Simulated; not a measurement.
Take SnSe2 in the CdI2 type structure (space group P-3m1, No. 164; a = 3.826 Å, c = 6.231 Å; layered, stacked along the Cartesian z axis) as the base. Axes: x lies along a and z along c of the hexagonal cell.

All numbers come from r2SCAN+rVV10 (PAW, spin-orbit coupling left out).

Before the change:

The gap character is indirect, K–Γ (71 % along) → L–M (33 % along).

The change: tensile biaxial strain of 0.97 % in the plane normal to [001], as in epitaxy on a mismatched substrate; the out-of-plane cell vector and the atoms relax.

Problem. What happens to the in-plane stress, gap character and ratio −ε⊥/ε∥?

Solution. The mean in-plane stress (compression positive) amounts to -1.2 GPa; the gap character becomes indirect, K–Γ (79 % along) → L–M (33 % along) (base: indirect, K–Γ (71 % along) → L–M (33 % along)), so on the sampled k-points the conduction band minimum stays where it was and the valence band maximum moves by one point towards Γ, which is the resolution of the sampling, so the size of the shift is uncertain and a smaller shift of the conduction band minimum would not show; the ratio −ε⊥/ε∥ amounts to 0.92.

No phonon test of stability was made.
